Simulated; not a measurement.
Start of a relaxation of Pt-slab on hBN (a run towards one local minimum of the spacing) (the planes next to the gap being B/N below and Pt above; layers strained to one cell):

```yaml
crystal:
  lattice:
    - [5.01764, 0.00000, 0.00000]
    - [-2.50882, 4.34540, 0.00000]
    - [0.00000, 0.00000, 27.90700]
  atoms:
    - { symbol: B, position: [0.16667, 0.33333, 0.32250] }
    - { symbol: B, position: [0.16667, 0.83333, 0.32250] }
    - { symbol: B, position: [0.66667, 0.33333, 0.32250] }
    - { symbol: B, position: [0.66667, 0.83333, 0.32250] }
    - { symbol: N, position: [0.33333, 0.16667, 0.32250] }
    - { symbol: N, position: [0.33333, 0.66667, 0.32250] }
    - { symbol: N, position: [0.83333, 0.16667, 0.32250] }
    - { symbol: N, position: [0.83333, 0.66667, 0.32250] }
    - { symbol: Pt, position: [0.00000, 0.00000, 0.43358] }
    - { symbol: Pt, position: [0.33333, 0.66667, 0.43358] }
    - { symbol: Pt, position: [0.66667, 0.33333, 0.43358] }
    - { symbol: Pt, position: [0.33333, 0.33333, 0.51489] }
    - { symbol: Pt, position: [0.66667, 0.00000, 0.51489] }
    - { symbol: Pt, position: [0.00000, 0.66667, 0.51489] }
    - { symbol: Pt, position: [0.33333, 0.00000, 0.59619] }
    - { symbol: Pt, position: [0.66667, 0.66667, 0.59619] }
    - { symbol: Pt, position: [0.00000, 0.33333, 0.59619] }
    - { symbol: Pt, position: [0.00000, 0.00000, 0.67750] }
    - { symbol: Pt, position: [0.33333, 0.66667, 0.67750] }
    - { symbol: Pt, position: [0.66667, 0.33333, 0.67750] }
```

Computed with PBE+D3(BJ) (plane waves to 420 eV, PAW). Scalar-relativistic, without spin–orbit coupling. Its k-point mesh 9×9×1, Fermi–Dirac width 0.05 eV. A dipole correction is on.

Held fixed: the whole cell; x and y of atoms 15, 16, 17, 18, 19, 20 are held; free forces relaxed under 0.012 eV/Å.

Question: What does it relax into, and how much energy is released?

Answer: The energy falls by 0.395 eV, and the end has space group P3, which the start had and the run cannot lower; the largest move of an atom within the cell is 0.215 Å (Pt20).

```yaml
crystal:
  lattice:
    - [5.01764, 0.00000, 0.00000]
    - [-2.50882, 4.34540, 0.00000]
    - [0.00000, 0.00000, 27.90700]
  atoms:
    - { symbol: B, position: [0.16641, 0.33283, 0.32523] }
    - { symbol: B, position: [0.16642, 0.83359, 0.32523] }
    - { symbol: B, position: [0.66667, 0.33333, 0.32514] }
    - { symbol: B, position: [0.66717, 0.83358, 0.32523] }
    - { symbol: N, position: [0.33323, 0.16662, 0.32438] }
    - { symbol: N, position: [0.33333, 0.66667, 0.32567] }
    - { symbol: N, position: [0.83338, 0.16661, 0.32438] }
    - { symbol: N, position: [0.83339, 0.66677, 0.32438] }
    - { symbol: Pt, position: [0.00000, 0.00000, 0.43837] }
    - { symbol: Pt, position: [0.33333, 0.66667, 0.43735] }
    - { symbol: Pt, position: [0.66667, 0.33333, 0.43812] }
    - { symbol: Pt, position: [0.33363, 0.33471, 0.51610] }
    - { symbol: Pt, position: [0.66529, 0.99893, 0.51610] }
    - { symbol: Pt, position: [0.00107, 0.66637, 0.51610] }
    - { symbol: Pt, position: [0.33333, 0.00000, 0.59175] }
    - { symbol: Pt, position: [0.66667, 0.66667, 0.59175] }
    - { symbol: Pt, position: [0.00000, 0.33333, 0.59175] }
    - { symbol: Pt, position: [0.00000, 0.00000, 0.66982] }
    - { symbol: Pt, position: [0.33333, 0.66667, 0.66983] }
    - { symbol: Pt, position: [0.66667, 0.33333, 0.66981] }
```
